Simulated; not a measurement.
Given:

```
ZrO2
1.0
    3.72039     0.00000     0.00000
    0.00000     3.72039     0.00000
    0.00000     0.00000     5.42957
Zr O
2 4
Cartesian
  0.00000   0.00000   0.00000
  1.86020   1.86020   2.71478
  0.00000   1.86020   0.95752
  0.00000   1.86020   3.67230
  1.86020   0.00000   1.75726
  1.86020   0.00000   4.47205
```

No spin polarisation.

Method: Kohn–Sham DFT with the PBE functional, run with PAW and 420 eV plane waves, no SOC, earlier PAW set. Settings: 9×9×6 k-points, 0.05 eV Fermi–Dirac smearing.

### Question
What band gap does the calculation give?

### Answer
3.76 eV.

### Question
Estimate the pressure (mean of the normal stresses, compression positive).

### Answer
-11.51 GPa.

### Question
What is the computed space group?

### Answer
P4_2/nmc (No. 137).

### Question
What is the computed width of the top valence band?

### Answer
0.88 eV.

The cells carry an imposed strain or load. Whether these cells are dynamically stable was not tested. The cell was made from ZrO2 (space group P4_2/nmc, No. 137) by this change: isotropic strain +2.75 %. This is not the structure that ZrO2 has at room temperature and ambient pressure.
